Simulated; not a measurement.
Worked calculations on one periodic cell of amorphous Ta18O18N18: Ta18O18N18, 54 atoms, volume 740.8 Å³, made by a melt-quench on the CHGNet potential and relaxed with DFT. O and N atoms were pushed apart under 1.9 Å during the dynamics, to hinder bonds among them. It is a model cell: composition and starting density were chosen by hand, and all elements were melted together. Cycles of charging were run to anneal it. The numbers are results of PBE, scalar-relativistic without spin-orbit coupling (plane waves to 420 eV, PAW), not measurements. Sampling: a 2×2×2 Γ-centred mesh; Fermi-Dirac width 0.02 eV; no spin polarisation. Its volume was held where the quench left it, its shape was held as a cube, and it stands at a mean pressure of 4.1 GPa with stress components up to 5.2 GPa; the relaxation ran on the zone centre alone. Its density went from a set 8.51 to 8.51 g/cm³. The cell is small and was quenched far faster than a real film, so it is one sample of the glass.

Q: Count formal charges (Ta +5, O -2, N -3). What does the count lead one to expect at the Fermi level, and what does the calculation give?

A: 18 × (+5) + 18 × (-2) + 18 × (-3) = 0. The charges balance, so the anion-derived valence states can be full and a gap can open. On this mesh the highest filled and lowest empty level lie 1.54 eV apart, the PBE gap of this cell.

Four energies for an added electron at PBE on the zone centre alone (charged cells in a uniform background, spin-polarised): neutral at the neutral geometry -195951.426 eV; charged at the neutral geometry -195940.141 eV; charged and relaxed -195940.419 eV; neutral at the charged geometry -195951.106 eV.

Q: Find the two relaxation energies and their sum, the reorganisation energy.

A: On charging: -195940.141 − (-195940.419) = 0.278 eV. On discharging: -195951.106 − (-195951.426) = 0.320 eV. The sum is 0.598 eV. The carrier's level spreads over 15 of the 54 atoms' worth, so it counts as partly localised, most on one Ta atom with neighbours N 1.96 Å, N 1.97 Å, N 2.06 Å, O 2.10 Å, N 2.15 Å, O 2.26 Å (neutral geometry). The values are uncorrected: the image energy of a point charge in this cell, 2.84 × 14.40 / (2 × 9.0) = 2.3 eV before screening, is screened by electrons alone at the fixed geometry and by ions too after relaxing, and the carrier can be spread before it relaxes, so each term can be off by up to that value times 1/ε∞, some tenths of an eV. PBE's self-interaction favours spread-out carriers, so a hybrid can localise more.

Four energies for a hole at PBE on the zone centre alone (charged cells in a uniform background, spin-polarised): neutral at the neutral geometry -195951.426 eV; charged at the neutral geometry -195960.767 eV; charged and relaxed -195961.096 eV; neutral at the charged geometry -195951.024 eV.

Q: Find the two relaxation energies and their sum, the reorganisation energy.

A: On charging: -195960.767 − (-195961.096) = 0.329 eV. On discharging: -195951.024 − (-195951.426) = 0.402 eV. The sum is 0.731 eV. The carrier's level spreads over 8 of the 54 atoms' worth, so it counts as partly localised, most on one N atom with neighbours Ta 1.99 Å, Ta 2.03 Å, Ta 2.06 Å (neutral geometry). The values are uncorrected: the image energy of a point charge in this cell, 2.84 × 14.40 / (2 × 9.0) = 2.3 eV before screening, is screened by electrons alone at the fixed geometry and by ions too after relaxing, and the carrier can be spread before it relaxes, so each term can be off by up to that value times 1/ε∞, some tenths of an eV. PBE's self-interaction favours spread-out carriers, so a hybrid can localise more.
